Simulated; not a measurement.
An input for Sr 3C (stacking ABC: face-centred cubic strontium, the metal's ordinary phase):

Input:
```yaml
crystal:
  lattice:
    - [4.2638539, 0.0, 0.0]
    - [-2.1319269, 3.6926058, 0.0]
    - [0.0, 2.4617372, 3.4814221]
  atoms:
    - { symbol: Sr, position: [0.0, 0.0, 0.0] }
basis:
  ecutwfc: 420
  ecutrho_ratio: 4
  xc_grid: 2
kpoints:
  mp_grid: { grid: [21, 21, 21] }
hamiltonian:
  xc: pbe
  dispersion: none
  pseudopotentials: { kind: paw }
scf:
  n_extra_bands: 11
  occupations: { method: fermi_dirac, width: 0.05 }
output:
  forces: true
  stress: true
relax:
  f_tol: 0.01
  max_steps: 60
  cell: { stress_tol: 0.03 }
```

Level of theory: PBE (plane waves to 420 eV, PAW). Scalar-relativistic, without spin–orbit coupling. Its k-point mesh 21×21×21, Fermi–Dirac width 0.05 eV.

Write the closing report of this run, without the band table and long remarks, to eight decimals at most.


```
SCF converged after 4 iterations
Free energy (F): -3544.226676 eV
Harris-Foulkes:  -3544.226676 eV  (|F-HF|=2.73e-12)
Internal energy: -3544.215419 eV  (E = F + TS)
E sigma→0 (E₀):  -3544.221048 eV
Entropy (-TS):   -0.011257 eV (-11.257 meV/atom)
Fermi energy:    5.097942 eV
--- Per-component energies (eV) ---
  E_band       = -136.011073
  E_kinetic    = 241.468720
  E_local      = -769.933993  (includes V_loc(G=0)·N_el)
  E_nonlocal   = 202.855462
  E_hartree    = 194.792907
  E_xc         = -171.249428
  E_vxc        = -159.277468  (∫ρ·V_xc dr)
  E_paw        = -2694.716347  (= ΣΔE_a)
  E_vpaw       = -40.709564  (= ΣTr[D̂ρ^β])
  E_aug_tail   = -0.000001  (compensation charges beyond the density's cutoff)
  E_ewald      = -547.432740
  E_smearing   = -0.011257  (= −TS)
  E_closure    = 0.000000  (closes the sum)
  Σ components = -3544.226676   (vs F -3544.226676, Δ=0.00e0)
--- Forces (eV/Å), atoms counted from 1 ---
  atom   1  Sr    0.00000000    0.00000000     0.00000000
  max |Σ_I F_I| component: 1.64e-32 eV/Å
--- Stress (GPa, compression-positive) ---
        0.000991       0.000000      0.000000
        0.000000       0.000991      0.000000
       0.000000      0.000000       0.000991
  P = ⅓ Tr σ = 0.0010 GPa (0.010 kbar)
--- Relaxed structure (1 steps of the walk, 1 accepted, 1 SCFs on fresh bases) ---
  F+E_penalty+E_count = -3544.22667615 eV   max|allowed force component| = 0.000e0 eV/Å   (the final SCF, on the basis selected at the relaxed cell)
  cell:  # Å, volume = 54.8141 Å³
    - [4.26385389, -2.88675134e-8, 2.04124146e-8]
    - [-2.13192692, 3.69260580, -1.02062071e-8]
    - [0.0, 2.46173719, 3.48142212]
  atoms:
    - { symbol: Sr, position: [0.0, 0.0, 0.0] }
```

Cost: around 12 core-seconds (rough).
